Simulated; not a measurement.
This concerns the energy of the reaction between neutral defects in SiC (4H, P6₃mc). Reaction: cell B + Si (diamond) → cell A. The sign is products less reactants.

Cell A: a supercell of 72 sites of SiC (4H, P6₃mc) with W off the lattice sites (6 C at 2.20–2.33 Å and 6 Si at 2.24–2.48 Å); spin state with PBE: run without spin, k-point mesh 3×3×2.
```yaml
crystal:
  lattice:
    - [9.28236, 0.00000, 0.00000]
    - [-4.64118, 8.03876, 0.00000]
    - [0.00000, 0.00000, 10.12934]
  atoms:
    - { symbol: Si, position: [0.22208, 0.11079, 0.93904] }
    - { symbol: Si, position: [0.10990, 0.22159, 0.43641] }
    - { symbol: Si, position: [0.99988, 0.00011, 0.68840] }
    - { symbol: Si, position: [0.00049, 0.99950, 0.18851] }
    - { symbol: C, position: [0.22214, 0.11160, 0.75065] }
    - { symbol: C, position: [0.10935, 0.22131, 0.24973] }
    - { symbol: C, position: [0.99982, 0.00016, 0.50084] }
    - { symbol: C, position: [0.00013, 0.99985, 0.00117] }
    - { symbol: Si, position: [0.22208, 0.44456, 0.93904] }
    - { symbol: Si, position: [0.11068, 0.55465, 0.43821] }
    - { symbol: Si, position: [0.99988, 0.33304, 0.68840] }
    - { symbol: Si, position: [0.00049, 0.33426, 0.18851] }
    - { symbol: C, position: [0.22214, 0.44382, 0.75065] }
    - { symbol: C, position: [0.11176, 0.55680, 0.25055] }
    - { symbol: C, position: [0.99982, 0.33294, 0.50084] }
    - { symbol: C, position: [0.00013, 0.33356, 0.00117] }
    - { symbol: Si, position: [0.22223, 0.77775, 0.93991] }
    - { symbol: Si, position: [0.11068, 0.88931, 0.43821] }
    - { symbol: Si, position: [0.00235, 0.66781, 0.69505] }
    - { symbol: Si, position: [0.00378, 0.66853, 0.18674] }
    - { symbol: C, position: [0.22223, 0.77775, 0.75587] }
    - { symbol: C, position: [0.11176, 0.88823, 0.25055] }
    - { symbol: C, position: [0.01349, 0.67338, 0.50991] }
    - { symbol: C, position: [0.00112, 0.66720, 0.00002] }
    - { symbol: Si, position: [0.55542, 0.11079, 0.93904] }
    - { symbol: Si, position: [0.42861, 0.19051, 0.44275] }
    - { symbol: Si, position: [0.33217, 0.99763, 0.69505] }
    - { symbol: Si, position: [0.33145, 0.99620, 0.18674] }
    - { symbol: C, position: [0.55616, 0.11160, 0.75065] }
    - { symbol: C, position: [0.43525, 0.20380, 0.24973] }
    - { symbol: C, position: [0.32660, 0.98650, 0.50991] }
    - { symbol: C, position: [0.33279, 0.99887, 0.00002] }
    - { symbol: Si, position: [0.55556, 0.44442, 0.93933] }
    - { symbol: Si, position: [0.42861, 0.57138, 0.44275] }
    - { symbol: Si, position: [0.33427, 0.33377, 0.68697] }
    - { symbol: Si, position: [0.32965, 0.33146, 0.18669] }
    - { symbol: C, position: [0.55556, 0.44442, 0.74970] }
    - { symbol: C, position: [0.43525, 0.56473, 0.24973] }
    - { symbol: C, position: [0.33075, 0.33201, 0.49776] }
    - { symbol: C, position: [0.33386, 0.33357, 0.00070] }
    - { symbol: Si, position: [0.55542, 0.77791, 0.93904] }
    - { symbol: Si, position: [0.44534, 0.88931, 0.43821] }
    - { symbol: Si, position: [0.33217, 0.66781, 0.69505] }
    - { symbol: Si, position: [0.33145, 0.66853, 0.18674] }
    - { symbol: C, position: [0.55616, 0.77784, 0.75065] }
    - { symbol: C, position: [0.44318, 0.88823, 0.25055] }
    - { symbol: C, position: [0.32660, 0.67338, 0.50991] }
    - { symbol: C, position: [0.33279, 0.66720, 0.00002] }
    - { symbol: Si, position: [0.88890, 0.11109, 0.93894] }
    - { symbol: Si, position: [0.77840, 0.22159, 0.43641] }
    - { symbol: Si, position: [0.66694, 0.00011, 0.68840] }
    - { symbol: Si, position: [0.66572, 0.99950, 0.18851] }
    - { symbol: C, position: [0.88890, 0.11109, 0.75054] }
    - { symbol: C, position: [0.77867, 0.22131, 0.24973] }
    - { symbol: C, position: [0.66705, 0.00016, 0.50084] }
    - { symbol: C, position: [0.66642, 0.99985, 0.00117] }
    - { symbol: Si, position: [0.88919, 0.44456, 0.93904] }
    - { symbol: Si, position: [0.80948, 0.57137, 0.44275] }
    - { symbol: Si, position: [0.66621, 0.33377, 0.68697] }
    - { symbol: Si, position: [0.66852, 0.33146, 0.18669] }
    - { symbol: C, position: [0.88839, 0.44382, 0.75065] }
    - { symbol: C, position: [0.79618, 0.56473, 0.24973] }
    - { symbol: C, position: [0.66797, 0.33201, 0.49776] }
    - { symbol: C, position: [0.66642, 0.33357, 0.00070] }
    - { symbol: Si, position: [0.88919, 0.77791, 0.93904] }
    - { symbol: Si, position: [0.77840, 0.89008, 0.43641] }
    - { symbol: Si, position: [0.66621, 0.66572, 0.68697] }
    - { symbol: Si, position: [0.66852, 0.67034, 0.18669] }
    - { symbol: C, position: [0.88839, 0.77784, 0.75065] }
    - { symbol: C, position: [0.77867, 0.89064, 0.24973] }
    - { symbol: C, position: [0.66797, 0.66924, 0.49776] }
    - { symbol: C, position: [0.66642, 0.66613, 0.00070] }
    - { symbol: W, position: [0.55556, 0.44442, 0.35270] }
```

Cell B: a supercell of 72 sites of SiC (4H, P6₃mc) with W on a Si site (4 C at 2.02 Å); spin state with PBE: net moment 2.0 μB a cell, k-point mesh 3×3×2.
```yaml
crystal:
  lattice:
    - [9.28236, 0.00000, 0.00000]
    - [-4.64118, 8.03876, 0.00000]
    - [0.00000, 0.00000, 10.12934]
  atoms:
    - { symbol: Si, position: [0.22150, 0.10966, 0.93797] }
    - { symbol: Si, position: [0.10879, 0.21973, 0.43791] }
    - { symbol: Si, position: [0.00011, 0.99989, 0.68817] }
    - { symbol: Si, position: [0.00001, 0.99999, 0.18823] }
    - { symbol: C, position: [0.22121, 0.10909, 0.75117] }
    - { symbol: C, position: [0.11127, 0.22216, 0.24991] }
    - { symbol: C, position: [0.00018, 0.99982, 0.50082] }
    - { symbol: C, position: [0.99993, 0.00007, 0.00111] }
    - { symbol: Si, position: [0.22175, 0.44421, 0.93790] }
    - { symbol: Si, position: [0.10879, 0.55573, 0.43791] }
    - { symbol: Si, position: [0.00003, 0.33335, 0.68787] }
    - { symbol: Si, position: [0.00013, 0.33340, 0.18805] }
    - { symbol: C, position: [0.22187, 0.44427, 0.75007] }
    - { symbol: C, position: [0.11127, 0.55577, 0.24991] }
    - { symbol: C, position: [0.99995, 0.33331, 0.50029] }
    - { symbol: C, position: [0.99987, 0.33327, 0.00070] }
    - { symbol: Si, position: [0.22150, 0.77850, 0.93797] }
    - { symbol: Si, position: [0.11111, 0.88889, 0.43792] }
    - { symbol: Si, position: [0.00011, 0.66690, 0.68817] }
    - { symbol: Si, position: [0.00001, 0.66669, 0.18823] }
    - { symbol: C, position: [0.22121, 0.77879, 0.75117] }
    - { symbol: C, position: [0.11111, 0.88889, 0.25002] }
    - { symbol: C, position: [0.00018, 0.66702, 0.50082] }
    - { symbol: C, position: [0.99993, 0.66653, 0.00111] }
    - { symbol: Si, position: [0.55545, 0.11106, 0.93808] }
    - { symbol: Si, position: [0.44427, 0.21973, 0.43791] }
    - { symbol: Si, position: [0.33310, 0.99989, 0.68817] }
    - { symbol: Si, position: [0.33331, 0.99999, 0.18823] }
    - { symbol: C, position: [0.55547, 0.11107, 0.74982] }
    - { symbol: C, position: [0.44423, 0.22216, 0.24991] }
    - { symbol: C, position: [0.33298, 0.99982, 0.50082] }
    - { symbol: C, position: [0.33347, 0.00007, 0.00111] }
    - { symbol: Si, position: [0.55579, 0.44421, 0.93790] }
    - { symbol: W, position: [0.44444, 0.55556, 0.43465] }
    - { symbol: Si, position: [0.33225, 0.33117, 0.69105] }
    - { symbol: Si, position: [0.33241, 0.33148, 0.18494] }
    - { symbol: C, position: [0.55573, 0.44427, 0.75007] }
    - { symbol: C, position: [0.44444, 0.55556, 0.23409] }
    - { symbol: C, position: [0.32667, 0.32000, 0.50510] }
    - { symbol: C, position: [0.33246, 0.33159, 0.99818] }
    - { symbol: Si, position: [0.55579, 0.77825, 0.93790] }
    - { symbol: Si, position: [0.44427, 0.89121, 0.43791] }
    - { symbol: Si, position: [0.33225, 0.66775, 0.69105] }
    - { symbol: Si, position: [0.33241, 0.66759, 0.18494] }
    - { symbol: C, position: [0.55573, 0.77813, 0.75007] }
    - { symbol: C, position: [0.44423, 0.88873, 0.24991] }
    - { symbol: C, position: [0.32667, 0.67333, 0.50510] }
    - { symbol: C, position: [0.33246, 0.66754, 0.99818] }
    - { symbol: Si, position: [0.88894, 0.11106, 0.93808] }
    - { symbol: Si, position: [0.77778, 0.22222, 0.43783] }
    - { symbol: Si, position: [0.66665, 0.99997, 0.68787] }
    - { symbol: Si, position: [0.66660, 0.99987, 0.18805] }
    - { symbol: C, position: [0.88893, 0.11107, 0.74982] }
    - { symbol: C, position: [0.77778, 0.22222, 0.24995] }
    - { symbol: C, position: [0.66669, 0.00005, 0.50029] }
    - { symbol: C, position: [0.66673, 0.00013, 0.00070] }
    - { symbol: Si, position: [0.88894, 0.44455, 0.93808] }
    - { symbol: Si, position: [0.78027, 0.55573, 0.43791] }
    - { symbol: Si, position: [0.66665, 0.33335, 0.68787] }
    - { symbol: Si, position: [0.66660, 0.33340, 0.18805] }
    - { symbol: C, position: [0.88893, 0.44453, 0.74982] }
    - { symbol: C, position: [0.77784, 0.55577, 0.24991] }
    - { symbol: C, position: [0.66669, 0.33331, 0.50029] }
    - { symbol: C, position: [0.66673, 0.33327, 0.00070] }
    - { symbol: Si, position: [0.89034, 0.77850, 0.93797] }
    - { symbol: Si, position: [0.78027, 0.89121, 0.43791] }
    - { symbol: Si, position: [0.66883, 0.66775, 0.69105] }
    - { symbol: Si, position: [0.66852, 0.66759, 0.18494] }
    - { symbol: C, position: [0.89091, 0.77879, 0.75117] }
    - { symbol: C, position: [0.77784, 0.88873, 0.24991] }
    - { symbol: C, position: [0.68000, 0.67333, 0.50510] }
    - { symbol: C, position: [0.66841, 0.66754, 0.99818] }
```

Reference: Si (diamond, Fd-3m), 2 atoms in the cell, k-point mesh 10×10×10 on the run's own vectors. Conventional cell: a = b = c = 5.4700 Å, α = β = γ = 90.00°.

Plane-wave PAW calculations with the program, its default PAW set, cutoff 420 eV, 500 eV for r2SCAN. The structures are at rest with PBE, within the held lattices; other levels are single points on them. HSE06 runs on coarser k-point meshes, mended by the PBE difference between the two meshes. Neutral cells; Fermi-Dirac smearing of at most 0.05 eV in the solids, energies taken to zero width. The lattices are those relaxed with PBE, so at other levels the solids can be strained, which adds to the spread. Larger cells are relaxed from a start prepared with the learned potential CHGNet, on a coarser mesh till forces fall under 0.03 eV/Å, which some starts already meet. A dispersion term (D3(BJ), or D4 for r2SCAN) was computed beside these levels and is taken off wherever the name lacks it. Static lattices, no vibrational contributions. No structure search was made; lower ones may exist. The runs are scalar-relativistic, without spin-orbit coupling. Cell B's spin state is the one reached from its starting moments, not a proven ground state. Cell A was run without spin only; a magnetic state of it wasn't tried and, if lower, would reduce the reaction energy. Values are for these cell sizes. Cell A has symmetry P3m1 within 0.02 Å and got no random move, so less symmetric positions, which may lie lower, weren't tried.

Q: Predict the value from r2SCAN.

A: 5.78 eV, for cell B + Si (diamond) → cell A.

Q: What do the other levels give, and how wide is the spread?

A: 
| Method | value (eV) | less r2SCAN |
|---|---|---|
| HSE06 | 5.42 | -0.36 |

The levels shown span 0.36 eV, from HSE06 (5.42) to r2SCAN (5.78).
